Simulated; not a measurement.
A periodic model of molten silicon (Si$_{64}$): The frame is taken from the liquid, at a set temperature of 1900 K (mean kinetic temperature of the stretch 1810 K), run with the CHGNet potential and a short-range wall. The volume is set by the preparation, not predicted. It is a model cell: composition and starting density were chosen by hand, and all elements were melted together. Levels lie close to the Fermi energy in this frame, and no moments were tried. The stretch lasted under a few ps.

```
CELL_PARAMETERS angstrom
     11.05527     0.00000     0.00000
      0.00000    11.05527     0.00000
      0.00000     0.00000    11.05527
ATOMIC_POSITIONS crystal
  Si 0.82525 0.21464 0.32194
  Si 0.67712 0.94685 0.13114
  Si 0.65038 0.22523 0.94327
  Si 0.02347 0.83845 0.41878
  Si 0.07798 0.46177 0.97080
  Si 0.12395 0.25840 0.41107
  Si 0.19660 0.81147 0.96448
  Si 0.94248 0.68148 0.30487
  Si 0.18933 0.12183 0.29735
  Si 0.57622 0.86601 0.51711
  Si 0.38095 0.20295 0.05672
  Si 0.97620 0.23062 0.57625
  Si 0.05584 0.24283 0.88133
  Si 0.37183 0.52930 0.18733
  Si 0.36026 0.38498 0.68370
  Si 0.40915 0.14285 0.27165
  Si 0.99617 0.62394 0.59682
  Si 0.27500 0.70015 0.60951
  Si 0.61386 0.55756 0.92525
  Si 0.62937 0.32526 0.29889
  Si 0.23439 0.90508 0.37549
  Si 0.29808 0.12455 0.62166
  Si 0.47688 0.25050 0.47867
  Si 0.70232 0.27847 0.48903
  Si 0.20409 0.09206 0.91483
  Si 0.69111 0.40706 0.05780
  Si 0.74269 0.31160 0.70590
  Si 0.79891 0.64373 0.48389
  Si 0.46136 0.87785 0.30324
  Si 0.06639 0.49321 0.31176
  Si 0.91909 0.36983 0.39741
  Si 0.40327 0.90321 0.04253
  Si 0.44987 0.25080 0.86149
  Si 0.05930 0.69222 0.09091
  Si 0.93492 0.13609 0.01994
  Si 0.40842 0.46799 0.37755
  Si 0.37965 0.66502 0.42888
  Si 0.22077 0.53599 0.78412
  Si 0.66819 0.93026 0.69416
  Si 0.86368 0.47080 0.61506
  Si 0.41742 0.58234 0.99557
  Si 0.82644 0.08200 0.84604
  Si 0.19137 0.42748 0.16348
  Si 0.47557 0.09365 0.71429
  Si 0.86552 0.77466 0.84028
  Si 0.56835 0.83485 0.92647
  Si 0.58986 0.57042 0.14590
  Si 0.13964 0.22278 0.10804
  Si 0.87899 0.96986 0.63828
  Si 0.96164 0.03457 0.33929
  Si 0.13708 0.48281 0.51486
  Si 0.80249 0.52135 0.84318
  Si 0.63082 0.06693 0.54846
  Si 0.62234 0.56724 0.41343
  Si 0.03653 0.65228 0.81273
  Si 0.40712 0.89812 0.80339
  Si 0.59943 0.14768 0.14553
  Si 0.78007 0.49223 0.25642
  Si 0.06930 0.82152 0.64344
  Si 0.15011 0.24768 0.70936
  Si 0.87407 0.86819 0.15800
  Si 0.56553 0.41736 0.75202
  Si 0.31005 0.92374 0.57113
  Si 0.98541 0.90166 0.98281
```

Computed with PBE, scalar-relativistic without spin-orbit coupling (plane waves to 420 eV, PAW). Sampling: one k-point at (1/4, 1/4, 1/4); Fermi-Dirac width 0.1 eV; no spin polarisation. One k-point is coarse where levels lie close to the Fermi energy, as here: forces can move by some tenths of an eV/Å on a denser mesh.

### Question
What static pressure (without the ions' kinetic part) does the frame have on this sampling and cutoff?

### Answer
-27.2 kbar

### Question
What forces act on the atoms?

### Answer

```
atom     Fx     Fy     Fz
----  -----  -----  -----
Si1   -0.74  -2.25  -1.05
Si2   -0.87  -0.53  -0.44
Si3    0.41  -0.54   0.17
Si4    0.70   0.81   0.50
Si5    0.04   0.39  -0.46
Si6   -1.30   2.49   2.55
Si7    0.09   0.15  -0.02
Si8   -0.45   0.07  -0.93
Si9    0.48  -3.19  -1.91
Si10  -1.32  -1.04  -1.29
Si11  -0.84  -0.52   0.18
Si12  -0.10  -0.26  -0.05
Si13  -1.01   1.24   1.93
Si14   0.06   0.20  -0.01
Si15  -0.53  -0.22   0.08
Si16   0.86  -0.48   0.34
Si17   0.75   0.75  -0.13
Si18  -0.55   0.17   0.68
Si19  -0.29   0.98  -0.92
Si20  -0.74  -0.01  -1.13
Si21  -0.05   0.17  -0.78
Si22  -0.91   0.96  -0.90
Si23  -0.79   0.12  -0.44
Si24  -0.33  -1.04   1.26
Si25   0.84  -0.50   0.45
Si26   1.16  -0.64   0.08
Si27   0.80  -0.78   0.23
Si28   0.72   0.76   0.13
Si29  -0.29   0.14   0.05
Si30  -0.23   0.93   0.55
Si31   0.78   1.18   0.99
Si32  -0.68   0.10   0.53
Si33   0.16   0.19  -0.64
Si34  -0.16  -0.16  -0.19
Si35   0.15  -0.62   0.91
Si36   0.94  -1.67   1.27
Si37   0.40   1.38  -0.53
Si38   0.41   0.02   0.09
Si39   0.66  -1.05   2.53
Si40  -0.95  -1.14  -0.13
Si41  -1.10   1.25  -0.96
Si42  -0.92   0.32  -0.91
Si43  -0.43  -0.63  -1.25
Si44   1.10  -0.44   0.89
Si45  -0.32   0.72  -0.07
Si46   1.07  -0.64  -0.02
Si47  -0.35   0.63   0.97
Si48   0.54  -0.32  -0.50
Si49   0.40   0.27   0.46
Si50   0.24  -0.11  -0.27
Si51   1.25   0.08   0.14
Si52   0.92  -0.01  -0.09
Si53  -0.20   2.44  -0.88
Si54  -1.46  -0.58  -0.94
Si55   0.73  -0.23   0.44
Si56  -0.28   0.28  -0.33
Si57  -0.07   0.03   0.27
Si58   0.01  -0.02  -0.15
Si59  -0.13   0.37  -0.36
Si60   0.97   0.50  -1.90
Si61   0.48  -0.03   1.48
Si62  -0.33   0.64   0.53
Si63   0.40  -1.24   0.34
Si64   0.21   0.19  -0.41
```
(forces in eV/Å)
